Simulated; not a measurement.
```yaml
crystal:
  lattice:
    - [3.75505, 0.00000, 0.00000]
    - [-1.87752, 3.25197, 0.00000]
    - [0.00000, 0.00000, 39.94000]
  atoms:
    - { symbol: Se, position: [0.66667, 0.33333, 0.21148] }
    - { symbol: Zr, position: [0.00000, 0.00000, 0.25141] }
    - { symbol: Se, position: [0.33333, 0.66667, 0.29114] }
    - { symbol: Se, position: [0.33333, 0.66667, 0.37746] }
    - { symbol: Zr, position: [0.00000, 0.00000, 0.41722] }
    - { symbol: Se, position: [0.66667, 0.33333, 0.45697] }
    - { symbol: Se, position: [0.66667, 0.33333, 0.54303] }
    - { symbol: Zr, position: [0.00000, 0.00000, 0.58278] }
    - { symbol: Se, position: [0.33333, 0.66667, 0.62254] }
    - { symbol: Se, position: [0.33333, 0.66667, 0.70886] }
    - { symbol: Zr, position: [0.00000, 0.00000, 0.74859] }
    - { symbol: Se, position: [0.66667, 0.33333, 0.78852] }
```

These are PBE+D3(BJ) (plane waves to 420 eV, PAW) values and carry that method's errors. No spin–orbit coupling; PBE gaps are too small against experiment. Its k-point mesh 9×9×1, Fermi–Dirac width 0.01 eV. A dipole correction is on.

Question: Name the layers and their stacking, and give its gap.

Answer: 4 layers of ZrSe2, started at antiparallel, no shift (ZrSe2 octahedral (1T); facing Se atop Se, which symmetry holds and which is mostly a maximum against sliding).
The step of the vacuum level across the stack (top less bottom) is 0.00 eV and the PBE gap over the mesh and listed points off it is 0.16 eV, indirect (lowest direct gap 1.05 eV). The valence and conduction edges under the vacuum level of the lower face is 5.53 and 5.36 eV.
